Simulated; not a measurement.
Here is the system:

```yaml
crystal:
  lattice:
    - [2.08164, 1.20183, 7.02662]
    - [-2.08164, 1.20183, 7.02662]
    - [0.00000, -2.40367, 7.02662]
  atoms:
    - { symbol: Ni, position: [0.00000, 0.00000, 0.00000] }
    - { symbol: I, position: [0.26311, 0.26311, 0.26311] }
    - { symbol: I, position: [0.73689, 0.73689, 0.73689] }
```

Spin-polarised, with starting moments of sign Ni+ I+ I+.

The values are results of an electronic-structure code, r2SCAN+rVV10, PAW, cutoff 500 eV, no SOC, not measurements. Settings: 10×10×10 k-points, 0.05 eV Fermi–Dirac smearing.

Question: Predict the smallest direct gap.

Answer: 1.44 eV.

Question: What is the computed pressure (mean of the normal stresses, compression positive)?

Answer: -3.2 GPa.

Other magnetic orders, which the real material may have, were not ruled out. With I present, leaving out spin-orbit coupling can change the band edges. The cells carry an imposed strain or load. Whether these cells are dynamically stable was not tested. A gap here joins edges of opposite spin (a spin-flip gap). The cell was made from NiI2 (space group R-3m, No. 166; ferromagnetic; layered, stacked along the Cartesian z axis) by this change: isotropic strain +5.97 %.
